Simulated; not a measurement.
Starting structure for the (21-32) surface of hcp Ru in its 1x1 cell, outermost plane spacing 0.55 Å in the ideal cut.

```
CELL_PARAMETERS angstrom
      5.08294     0.00000     0.00000
      2.16886     6.58410     0.00000
      0.00000     0.00000    26.50000
ATOMIC_POSITIONS crystal
  Ru 0.61589 0.64636 0.30337
  Ru 0.07944 0.73178 0.32407
  Ru 0.31122 0.02449 0.33441
  Ru 0.77477 0.10991 0.35511
  Ru 0.00654 0.40262 0.36546
  Ru 0.47009 0.48804 0.38616
  Ru 0.70187 0.78075 0.39651
  Ru 0.16542 0.86617 0.41721
  Ru 0.39720 0.15888 0.42756
  Ru 0.86075 0.24430 0.44825
  Ru 0.09252 0.53701 0.45860
  Ru 0.55608 0.62243 0.47930
  Ru 0.78785 0.91514 0.48965
  Ru 0.25140 0.00056 0.51035
  Ru 0.48318 0.29327 0.52070
  Ru 0.94673 0.37869 0.54140
  Ru 0.17851 0.67140 0.55175
  Ru 0.64206 0.75682 0.57244
  Ru 0.87383 0.04953 0.58279
  Ru 0.33738 0.13495 0.60349
  Ru 0.56916 0.42766 0.61384
  Ru 0.03271 0.51308 0.63454
  Ru 0.26449 0.80579 0.64489
  Ru 0.72804 0.89122 0.66559
  Ru 0.95981 0.18393 0.67593
  Ru 0.42337 0.26935 0.69663
```

Method: PBE (plane waves to 420 eV, PAW).

Model: 26-atom slab, 10.4 Å thick at the start (thin: gaps and levels are the slab's own), 8x6x1 mesh, Fermi-Dirac 0.1 eV, dipole correction, all atoms relaxed; start symmetry kept, larger cells not searched; no spin, no spin-orbit, no U.

### Question
Which atoms move most when this structure relaxes, how far, and what energy is gained?

### Answer
the energy falls by 0.62 eV. Moves over a fifth of the largest (Å, atoms counted from 1):

```csv
atom,Δx,Δy,Δz
Ru1,0.03,0.04,0.16
Ru26,-0.03,-0.04,-0.16
Ru3,-0.01,-0.05,0.11
Ru24,0.01,0.05,-0.11
Ru2,0.00,0.00,0.09
Ru25,0.00,0.00,-0.09
Ru4,0.03,-0.01,0.03
Ru6,0.01,-0.01,-0.04
Ru21,-0.01,0.01,0.04
Ru23,-0.03,0.01,-0.03
Ru7,-0.04,0.01,0.01
Ru20,0.04,-0.01,-0.01
Ru5,-0.02,-0.03,0.00
Ru22,0.02,0.03,0.00
```

Path of the relaxation:

| step | E − E_final (eV) | largest force component (eV/Å) |
|---|---|---|
| 1 | 0.618 | 1.575 |
| 2 | 0.076 | 0.613 |
| 3 | 0.006 | 0.083 |
| 4 | 0.001 | 0.030 |
| 5 | 0.000 | 0.017 |
